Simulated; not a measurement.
**Defect calculation: O vacancy (broken-bond start) in metastable alpha cristobalite**

The numbers are results of PBE, PAW (plane waves to 420 eV), not measurements. A supercell of 96 sites (2×2×2 repeats of a cell of 12 atoms) was used; the energies come from a 2×2×2 shifted sampling of its zone. Sites at the start: the O site; a neighbour pushed 0.95 Å away from the vacancy. Finite-size correction: monopole term and site-potential alignment. Dielectric constants: PBE linear response of the host. Host gap at this level: 5.51 eV. These values are not converged in cell size to better than tenths of an eV. PBE underestimates the host's gap, which shifts levels and can delocalise carriers. Spin–orbit coupling is left out. Each state is the lowest found from its start.

Formation energies E_f are given with the Fermi level at the valence-band maximum. Chemical conditions: O-rich (Δμ(O) = 0.00 eV; only phases computed here count, gases as isolated molecules at 0 K); Si-rich (Δμ(O) = -4.17 eV; only phases computed here count, gases as isolated molecules at 0 K). Reference phases: O: O2 molecule in a box.

Charges with a result: +1, 0. Others weren't obtained, and one of them could lie lower, also by skipping a charge.

A further state could not be aligned with the host and is left out, so the set of levels is incomplete.

| charge | moment (μB) | largest move off a lattice site (Å) | image correction with alignment (eV) | E_f, O-rich (eV) | E_f, Si-rich (eV) |
|---|---|---|---|---|---|
| +1 | 1.0 | 0.91 | 0.32 | 4.87 | 0.70 |
| 0 | not spin-polarised | 0.88 | 0.00 | 5.00 | 0.82 |

No other site or start that was run ended lower by more than 0.1 eV.

Transition levels above the valence-band maximum: ε(+1/0) = 0.12 eV. With a charge missing or unsettled, these needn't be thermodynamic levels.

Flagged in the runs: a host whose relaxation on this sampling wasn't shown to rest, a strain field that reaches the edge of the cell.
